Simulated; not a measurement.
**WSi2, response to strain**

Consider WSi$_{2}$ (space group I4/mmm, No. 139; a = 3.229 Å, c = 7.870 Å; relaxed with 0.1 eV smearing). Axes: x, y, z lie along a, b, c of the conventional cell.

Strains are applied to the cell and any free atomic positions relax; under biaxial strain the out-of-plane vector relaxes too.

Method: PBE, PAW, cutoff 420 eV, spin-orbit coupling left out.

Candidates:
(a) biaxial strain −2.28 %, plane normal [001], relaxed out of plane
(b) strain tensor (xx, yy, zz, yz, xz, xy) = (+0.94, −1.14, +0.09, −1.24, −0.89, +0.40) %
(c) uniaxial strain ε_xx = +0.81 %
(d) biaxial strain +1.82 %, plane normal [001], relaxed out of plane
(e) biaxial strain −3.84 %, plane normal [001], relaxed out of plane

Notes on the quantities. energy relative to the base: free energy F.

### Question
Order them by energy relative to the base, lowest first.

### Answer
(c) uniaxial strain ε_xx = +0.81 % (+1.1 meV/atom), (b) strain tensor (xx, yy, zz, yz, xz, xy) = (+0.94, −1.14, +0.09, −1.24, −0.89, +0.40) % (+11 meV/atom), (d) biaxial strain +1.82 %, plane normal [001], relaxed out of plane (+14 meV/atom), (a) biaxial strain −2.28 %, plane normal [001], relaxed out of plane (+23 meV/atom), (e) biaxial strain −3.84 %, plane normal [001], relaxed out of plane (+68 meV/atom)

No phonon test of stability was made. All final runs are without spin polarisation.
